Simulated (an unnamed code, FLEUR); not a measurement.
A FLEUR input for a self-consistent single point of Ga2Cu (P1, 3 atoms in the cell) (DFT, LDA (Perdew-Zunger), all-electron FLAPW (FLEUR), scalar-relativistic valence):

Input of the input generator:

```
scf Ga2Cu
&input film=f /
2.7994400000 0.0000000000 0.0000000000
0.0000000000 2.7994400000 0.0000000000
0.0000000000 0.0000000000 5.8033400000
1.8897261246
1.0 1.0 1.0

3
31 0.4792490000 0.5107000000 0.2784790000
31 0.4996150000 0.5039270000 0.7213580000
29 0.0211370000 -0.0146270000 0.0001630000

&comp jspins=1 /
&exco xctyp='pz' /
&kpt div1=8 div2=8 div3=4 gamma=t /
&end /
```

```xml
<?xml version="1.0" encoding="UTF-8" standalone="no"?>
<fleurInput fleurInputVersion="0.39">
   <comment>
      scf Ga2Cu                                                                                           
   </comment>
   <calculationSetup>
      <cutoffs Kmax="4.3" Gmax="17.2" GmaxXC="17.2" numbands="0"/>
      <scfLoop itmax="80" minDistance="0.00001" maxIterBroyd="40" imix="Anderson" alpha="0.05" precondParam="0.0" spinf="2.0"/>
      <coreElectrons ctail="T" frcor="F" kcrel="0" coretail_lmax="0"/>
      <xcFunctional name="pz" relativisticCorrections="F"/>
      <magnetism jspins="1"/>
      <soc l_soc="F" theta="0.0" phi="0.0" spav="F"/>
      <expertModes spex="0" secvar="F"/>
      <geometryOptimization l_f="T" forcealpha="1.0" forcemix="BFGS" epsdisp="0.00001" epsforce="0.00001"/>
      <ldaU l_linMix="F" mixParam="0.05" spinf="1.0"/>
   </calculationSetup>
   <cell>
      <bzIntegration valenceElectrons="37.0" mode="gauss" fermiSmearingEnergy="0.00499791">
         <kPointListSelection listName="default-1"/>
         <!-- k-points included here -->
         <xi:include xmlns:xi="http://www.w3.org/2001/XInclude" href="kpts.xml"> </xi:include>
      </bzIntegration>
      <!-- symmetry operations included here -->
      <xi:include xmlns:xi="http://www.w3.org/2001/XInclude" href="sym.xml"> </xi:include>
      <bulkLattice scale="1.0">
         <bravaisMatrix>
            <row-1>    5.2901749022502242     0.0000000000000000     0.0000000000000000</row-1>
            <row-2>    0.0000000000000000     5.2901749022502242     0.0000000000000000</row-2>
            <row-3>    0.0000000000000000     0.0000000000000000    10.9667232079361643</row-3>
         </bravaisMatrix>
      </bulkLattice>
   </cell>
   <atomSpecies>
      <species name="Gallium (Ga)" element="Ga" atomicNumber="31">
         <mtSphere radius="2.21" gridPoints="763" logIncrement="0.016"/>
         <atomicCutoffs lmax="8" lnonsphr="6"/>
         <electronConfig flipSpins="F">
            <coreConfig>(1s1/2) (2s1/2) (2p1/2) (2p3/2) (3s1/2) (3p1/2) (3p3/2)</coreConfig>
            <valenceConfig>(4s1/2) (3d3/2) (3d5/2) (4p1/2) (4p3/2)</valenceConfig>
            <stateOccupation state="(4p1/2)" spinUp="0.1666666666667" spinDown="0.1666666666667"/>
            <stateOccupation state="(4p3/2)" spinUp="0.3333333333333" spinDown="0.3333333333333"/>
         </electronConfig>
         <energyParameters s="4" p="4" d="3" f="4"/>
         <lo type="HELO" l="2" n="4" eDeriv="0"/>
      </species>
      <species name="Copper (Cu)" element="Cu" atomicNumber="29">
         <mtSphere radius="2.34" gridPoints="807" logIncrement="0.015"/>
         <atomicCutoffs lmax="10" lnonsphr="8"/>
         <electronConfig flipSpins="F">
            <coreConfig>(1s1/2) (2s1/2) (2p1/2) (2p3/2) (3s1/2) (3p1/2) (3p3/2)</coreConfig>
            <valenceConfig>(4s1/2) (3d3/2) (3d5/2)</valenceConfig>
            <stateOccupation state="(4s1/2)" spinUp="0.5" spinDown="0.5"/>
         </electronConfig>
         <energyParameters s="4" p="4" d="3" f="4"/>
         <lo type="HELO" l="2" n="4" eDeriv="0"/>
      </species>
   </atomSpecies>
   <atomGroups>
      <atomGroup species="Gallium (Ga)">
         <relPos label="                   1">.4792490000 -.4893000000 .2784790000</relPos>
         <force calculate="T" relaxXYZ="TTT"/>
      </atomGroup>
      <atomGroup species="Gallium (Ga)">
         <relPos label="                   2">.4996150000 -.4960730000 -.2786420000</relPos>
         <force calculate="T" relaxXYZ="TTT"/>
      </atomGroup>
      <atomGroup species="Copper (Cu)">
         <relPos label="                   3">.0211370000 -.0146270000 .0001630000</relPos>
         <force calculate="T" relaxXYZ="TTT"/>
      </atomGroup>
   </atomGroups>
   <output dos="F" band="F" slice="F">
      <checks vchk="F" cdinf="F"/>
      <bandDOS minEnergy="-.5*Htr" maxEnergy="0.5*Htr" sigma="0.015" storeEVData="T"/>
      <vacuumDOS vacdos="F" integ="F" star="F" nstars="0" locx1="0.0" locy1="0.0" locx2="0.0" locy2="0.0" nstm="0" tworkf="0.0"/>
      <unfoldingBand unfoldBand="F" supercellX="1" supercellY="1" supercellZ="1"/>
      <plotting iplot="0" polar="F">
         <plot TwoD="T" vec1="  1.0  0.0  0.0" vec2="  0.0  1.0  0.0" vec3="  0.0  0.0  1.0" zero="  0.0  0.0  0.0" file="plot"/>
      </plotting>
      <chargeDensitySlicing numkpt="0" minEigenval="0.0" maxEigenval="0.0" nnne="0" pallst="F"/>
      <specialOutput eonly="F"/>
      <magneticCircularDichroism mcd="F" energyLo="-10.0" energyUp="0.0"/>
   </output>
  <!-- We include the file relax.xml here to enable relaxations (see documentation) -->
  <xi:include xmlns:xi="http://www.w3.org/2001/XInclude" href="relax.xml"> <xi:fallback/> </xi:include>
</fleurInput>
```

### Question
Translate this input to the unnamed code.

### Answer
This is the input that was run; spellings and numerical settings could be chosen otherwise.

Unnamed-code input:
```yaml
crystal:
  lattice:
    - [2.799440, 0.000000, 0.000000]
    - [0.000000, 2.799440, 0.000000]
    - [0.000000, 0.000000, 5.803340]
  atoms:
    - { symbol: Ga, position_ang: [1.341629, 1.429674, 1.616108] }
    - { symbol: Ga, position_ang: [1.398642, 1.410713, 4.186286] }
    - { symbol: Cu, position_ang: [0.059172, -0.040947, 0.000946] }
kpoints:
  mp_grid: { grid: [8, 8, 4] }
hamiltonian:
  xc: lda
  pseudopotentials: { paw: { folder: ./paw }, kind: paw }
scf:
  occupations: { method: gaussian, width: 0.136 }
output:
  forces: true
  eigenvalues: true
  stress: true
```

Basis settings and potentials, where a program has them, do not carry over. This input uses DFT, LDA (PW92), plane waves, PAW files made with PBE. LDA parametrisations can differ slightly between programs.

The starting cell comes from a database of computed structures (which also holds hypothetical and non-ambient phases and stackings), without a prior relaxation at this level. For this run, on top of that: atoms moved at random.
